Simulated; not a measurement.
Structure of amorphous Hf17O36Al (periodic cell):

```
AlHf17O36
1.0
    9.09998    -0.26017    -0.09673
   -0.26017     8.45346     0.47449
   -0.09673     0.47449     8.96129
Hf O Al
17 36 1
Cartesian
  1.76844   8.41528   5.38635
  0.59779   0.28808   0.09254
  6.10063   1.50769   3.51409
  8.51221   2.57035   5.91886
  8.72588   3.31100   2.19328
  2.91017   6.94086   8.79665
  4.80947   0.64593   6.40322
  3.38841   1.14377   1.62723
  1.42319   6.13830   2.58985
  2.68793   3.17681   4.57384
  0.05723   5.76571   7.65222
  6.79474   1.48402   0.14936
  7.67684   7.96680   6.16797
  7.21199   6.84177   2.57089
  4.31428   6.39967   5.06930
  3.32319   3.56892   7.82926
  4.93312   4.42874   1.85835
  2.29913   1.34339   3.33304
  8.26251   1.12504   7.40336
  5.38726   0.75659   1.65572
  0.14100   7.75582   2.39924
  3.19429   5.47661   1.68662
  6.56090   1.33412   5.58820
  3.77092   4.53009   5.72908
  0.12690   6.90749   5.88318
  6.32490   5.67925   1.10223
  4.52091   5.32703   8.39142
  1.47343   4.02617   3.18459
  5.67840   7.09549   6.43711
  7.91604   3.96246   7.23072
  7.24549   8.13529   1.02285
  5.42522   5.80960   3.51274
  1.97712   5.15381   8.11805
  3.83777   2.96973   0.88892
  7.03059   8.13340   4.14566
  2.43170   7.79512   1.46577
  4.58106   2.96827   3.47474
  7.57384   6.74080   7.87130
  0.33999   5.04841   0.90377
  2.13163   2.03054   8.75412
  8.84015   1.85859   0.81301
  6.65579   2.98592   1.62064
  3.07531   1.67244   5.97122
  7.85832   2.67451   3.93545
  3.07154   7.46907   6.69309
  2.40069   6.76802   4.22849
  1.00299   7.68403   8.35771
  0.37351   1.05168   5.28911
  1.24429   3.60306   6.00323
  8.43294   5.24324   2.94310
  5.11985   2.29680   7.74740
  4.70500   8.00697   8.63478
  4.58449   0.18678   4.27428
  5.85049   6.56328   8.32899
```

Methods: PBE, scalar-relativistic without spin-orbit coupling; r2SCAN, scalar-relativistic without spin-orbit coupling; HSE06, scalar-relativistic without spin-orbit coupling. Neutral PBE cell, which sets geometry, pressure and energy: sampling: a 2×2×2 Γ-centred mesh; Fermi-Dirac width 0.02 eV; collinear spin, started from a total moment of 1 μB. The usual formal charges leave 1 holes over, so the level spacing at the Fermi energy parts defect or band states and needn't be the band gap. In the spin-polarised cell the level spacing at the Fermi energy can part levels of unlike spin. Exact exchange is cut at the faces of this 8 Å cell, which leaves hybrid gaps a finite-size error.

It comes from a melt-quench run on a machine-learned potential (CHGNet), relaxed afterwards by DFT. O atoms were pushed apart during the dynamics, to hinder bonds among them. The hot cell started wider than the set density and was brought back towards it in steps. It is the lowest in DFT energy of 2 quenches. It is a model cell: composition and starting density were chosen by hand, and all elements were melted together. No dispersion term was used. The simulated quench is rapid and tends to freeze in more defects than a deposited or slowly cooled glass has. One small periodic cell is one sample of the glass; other quenches scatter about these values. Volume and shape were free in the relaxation.

### Question
Give the pressure, the energy against reference phases and the spacing of the highest filled and lowest empty levels.

### Answer

| Quantity | Value |
|---|---|
| Pressure on a 2×2×2 Γ-centred mesh | 0.04 GPa |
| Largest force and stress component on that mesh (the relaxation ran on the zone centre alone) | 0.11 eV/Å and 0.2 GPa |
| Energy relative to monoclinic HfO2 + corundum + O2 gas (lowest mix at this level among the phases computed, not always the ambient ones) | 0.185 eV/atom |
| Level spacing at the Fermi energy on a 2×2×2 Γ-centred mesh (PBE) | 0.31 eV |
| Level spacing at the Fermi energy at the zone centre (PBE) | 0.42 eV |
| Level spacing at the Fermi energy at the zone centre (r2SCAN) | 0.78 eV |
| Level spacing at the Fermi energy at the zone centre (HSE06) | 1.93 eV |
| Distance between the nearest levels spread over more than a fifth of the atoms or a third of the atoms of their main element (six at least) (PBE, zone centre) | 4.08 eV |
| Net moment | 1.00 μB |

### Question
At PBE and the zone centre, how localised are the states just below and above the Fermi level (participation number: the atoms over which a state spreads)?

### Answer
The highest filled state is spread over 12.7 atoms' worth, largest on O36, with weights by element (charge in smoothed Voronoi cells) O 0.95, Hf 0.05, Al 0.00. The lowest empty state is spread over 3.6 atoms' worth, largest on O39, with weights by element (charge in smoothed Voronoi cells) O 0.96, Hf 0.04, Al 0.00.

At PBE the levels at the empty edge of the gap are localised (band-tail or defect states), and the nearest spread-out levels lie 4.1 eV apart at the zone centre. The PBE level spacing at the Fermi energy changes from 0.42 eV at the zone centre to 0.31 eV on the 2×2×2 mesh, so it is a value of this cell and mesh.

Cut-offs for bonds: Hf-Hf 3.34 Å, Hf-O 2.74 Å, Hf-Al 3.00 Å, O-O 1.58 Å, O-Al 2.24 Å, Al-Al 2.66 Å. Two cations that share two anions don't count as bonded, nor two that share one unless they lie closer than Hf-Hf 3.25 Å, Hf-Al 2.92 Å, Al-Al 2.59 Å.

A PBE run started with 1 μB on atoms that lack a bond or may hold spare charge kept moments, at no lower energy.
